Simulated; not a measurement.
# Several settings converged on PbTiO3 (P4mm, 5 atoms in the cell)

```
CELL_PARAMETERS angstrom
      3.98985     0.00000     0.00000
      0.00000     3.98985     0.00000
      0.00000     0.00000     3.98985
ATOMIC_POSITIONS crystal
  Ti 0.50000 0.50000 0.51253
  Pb 0.00000 0.00000 0.00000
  O  0.50000 0.00000 0.50000
  O  0.00000 0.50000 0.50000
  O  0.50000 0.50000 0.00000
```

Base method: PBE (plane waves, PAW).

Base settings: basis.ecutwfc = 420 eV; kpoints.mp_grid.grid = 6 6 6; hamiltonian.xc = pbe; hamiltonian.pseudopotentials = {kind: paw} (the program's default PAW files); scf.occupations.method = fermi_dirac; scf.occupations.width = 0.02 eV.

The count of work is k-points × plane waves × bands × iterations; it is no time. 

**The cutoff for other potential files**

Level: DFT, PBE, plane waves, harder PAW files (source: dft).

In this ladder: hamiltonian.pseudopotentials = {kind: paw, source: dft}.

The second cell is the first with its lattice scaled by 0.98.

The mesh stays at the base's, so the ladder's end is converged at best in this setting alone.

The first pressure column holds the program's estimate of the finite-basis (Pulay) stress, which hides part of the cutoff error; the other is without it.

Only quantities that move along the ladder and can be compared are tabulated.

| basis.ecutwfc | free energy less the last step's (meV/atom) | energy of the compressed cell less the first (meV/atom) | pressure (GPa) | pressure without the Pulay estimate (GPa) | largest difference of a force vector from the last step's (eV/Å) | count of work / last |
|---|---|---|---|---|---|---|
| 420 eV | 1209.47 | 14.36 | -2.84 | -64.30 | 0.242 | 0.097 |
| 510 eV | 328.60 | 9.35 | -2.71 | -24.05 | 0.042 | 0.13 |
| 650 eV | 33.28 | 11.29 | -2.83 | -6.04 | 0.001 | 0.21 |
| 790 eV | 2.04 | 11.64 | -2.77 | -3.05 | 0.000 | 0.28 |
| 930 eV | 0.41 | 11.65 | -2.76 | -2.77 | 0.000 | 0.35 |
| 1115 eV | 0.25 | 11.65 | -2.76 | -2.77 | 0.000 | 0.47 |
| 1395 eV | 0.14 | 11.65 | -2.76 | -2.77 | 0.000 | 0.65 |
| 1860 eV | 0.00 | 11.65 | -2.76 | -2.77 | 0.000 | 1.0 |

Coarsest basis.ecutwfc that holds the pressure without the Pulay estimate within 1 GPa of the last step, with all finer ones: 790 eV, at 0.28 of the last step's count of work; the step before is off by 3.3 GPa.

Coarsest basis.ecutwfc that holds the free energy within 1 meV/atom of the last step, with all finer ones: 930 eV, at 0.35 of the last step's count of work; the step before is off by 2.0 meV/atom.

Coarsest basis.ecutwfc that holds the energy of the compressed cell less the first within 0.5 meV/atom of the last step, with all finer ones: 650 eV, at 0.21 of the last step's count of work; the step before is off by 2.3 meV/atom.

The energy difference between the two cells stays within 1 meV/atom of the last step's from 650 eV on, the total only from 930 eV on: much of the error is common to both cells and cancels.

At the lowest cutoff the pressure without the Pulay estimate lies 61.5 GPa under the last step's, the usual sign of Pulay stress in an incomplete plane-wave basis.

**The density cutoff**

The second cell is the first with its lattice scaled by 0.98.

The mesh stays at the base's, so the ladder's end is converged at best in this setting alone.

Only quantities that move along the ladder and can be compared are tabulated.

```csv
basis.ecutrho_ratio,free energy less the last step's (meV/atom),energy of the compressed cell less the first (meV/atom),pressure (GPa)
2,-2.80,12.32,-2.28
3,0.09,11.56,-2.81
4,0.00,11.54,-2.80
5,0.01,11.54,-2.80
6,0.00,11.54,-2.80
8,0.00,11.54,-2.80
10,0.00,11.54,-2.80
12,0.00,11.54,-2.80
16,0.00,11.54,-2.80
```

Coarsest basis.ecutrho_ratio that holds the pressure within 0.2 GPa of the last step, with all finer ones: 3; the step before is off by 0.52 GPa.

Coarsest basis.ecutrho_ratio that holds the energy of the compressed cell less the first within 0.2 meV/atom of the last step, with all finer ones: 3; the step before is off by 0.79 meV/atom.

Coarsest basis.ecutrho_ratio that holds the free energy within 0.5 meV/atom of the last step, with all finer ones: 3; the step before is off by 2.8 meV/atom.

The energy difference between the two cells stays within 1 meV/atom of the last step's from 2 on, the total only from 3 on: much of the error is common to both cells and cancels.

On the base run: the starting cell has typed, rounded lattice constants, without a prior relaxation at this level. Its lattice was rescaled by up to half a per cent. One atom was moved a little off its site on purpose.

Keys are those of the program.
